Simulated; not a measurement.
# Computed paths: interstitial Al in alpha quartz, charge state +3

Defect migration in alpha quartz: interstitial Al, charge state +3. Calculation: PBE, PAW (plane waves to 420 eV).

72-site cell at the relaxed PBE lattice, the Γ point alone, smearing 0.01 eV, spin-restricted, no finite-size correction. Static, classical nuclei. The charge state is imposed; whether it is stable for some Fermi level was not computed. Sites that were not tried may lie lower.

Barriers: single points on a 2×2×2 k-point mesh shifted by half a step along c at the bands' geometries.

```
Route                                       Start site over the lowest site run (eV)  Hop (Å)  Forward barrier (eV)  Backward barrier (eV)  Neighbours at the start                        Neighbours at the saddle  Saddle order  Forward, on the band's own sampling (eV)
------------------------------------------  ----------------------------------------  -------  --------------------  ---------------------  -----------------------  ----------------------------------------------  ------------  ----------------------------------------
Al moves alone to another site                                                  0.00     1.82                  0.31                   0.31            4 O at 1.81 Å             2 O at 1.81, O at 1.88, O at 1.90 Å   not checked                                      0.31
a concerted move, in which Al travels most                                      0.00     1.67                  0.60                   0.11            4 O at 1.81 Å  O at 1.83, O at 1.86, 2 O at 1.89, O at 2.33 Å   not checked                                      0.61
```

Paths come from climbing-image nudged elastic band runs. Of the routes that converged and passed our checks, the lowest saddle point lies 0.31 eV above the lowest of the sites run (Al moves alone to another site); other sites, such as split forms, and other routes may lie lower.  A further band (a concerted move, in which Al travels most, 3.04 Å) gave 0.088 eV forward on its own sampling, 0.59 eV above the lowest site run, but the program raised a warning about an end point of the band, so it is not taken as a result.

The whole set of runs took roughly 3 core-hours.
